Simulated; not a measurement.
LiNbSe2: pressure series

Consider LiNbSe₂ (space group P6_3/mmc, No. 194; a = 3.5293 Å, c = 13.6084 Å; a cell from a computed database, its experimental status unchecked).

Cell and atoms are relaxed at each pressure.

All numbers come from PBE (PAW; 420 eV plane waves; without spin-orbit coupling).

```json
[
 {"change": "base", "shortest interatomic distance": "2.631 Å", "smallest direct gap": "1.33 eV", "c/a ratio": "3.856"},
 {"change": "pressure −2 GPa", "shortest interatomic distance": "?", "smallest direct gap": "1.26 eV", "c/a ratio": "?"},
 {"change": "pressure −1 GPa", "shortest interatomic distance": "2.638 Å", "smallest direct gap": "1.30 eV", "c/a ratio": "3.867"},
 {"change": "pressure 3 GPa", "shortest interatomic distance": "2.614 Å", "smallest direct gap": "1.42 eV", "c/a ratio": "3.827"},
 {"change": "pressure 7 GPa", "shortest interatomic distance": "2.559 Å", "smallest direct gap": "1.53 eV", "c/a ratio": "3.800"},
 {"change": "pressure 15 GPa", "shortest interatomic distance": "?", "smallest direct gap": "1.63 eV", "c/a ratio": "3.765"},
 {"change": "pressure 30 GPa", "shortest interatomic distance": "2.360 Å", "smallest direct gap": "1.60 eV", "c/a ratio": "3.734"},
 {"change": "pressure 50 GPa", "shortest interatomic distance": "2.265 Å", "smallest direct gap": "1.57 eV", "c/a ratio": "3.719"},
 {"change": "pressure 75 GPa", "shortest interatomic distance": "2.183 Å", "smallest direct gap": "1.52 eV", "c/a ratio": "3.717"},
 {"change": "pressure 100 GPa", "shortest interatomic distance": "2.122 Å", "smallest direct gap": "1.48 eV", "c/a ratio": "3.721"}
]
```

Q: Fill in the withheld entries from the trend.

A: 
- pressure −2 GPa, shortest interatomic distance: 2.645 Å
- pressure −2 GPa, c/a ratio: 3.881
- pressure 15 GPa, shortest interatomic distance: 2.470 Å

Load acts through the strain it causes; cell and atoms are relaxed under it. Whether these cells are dynamically stable was not tested. Competing high-pressure phases were not computed.
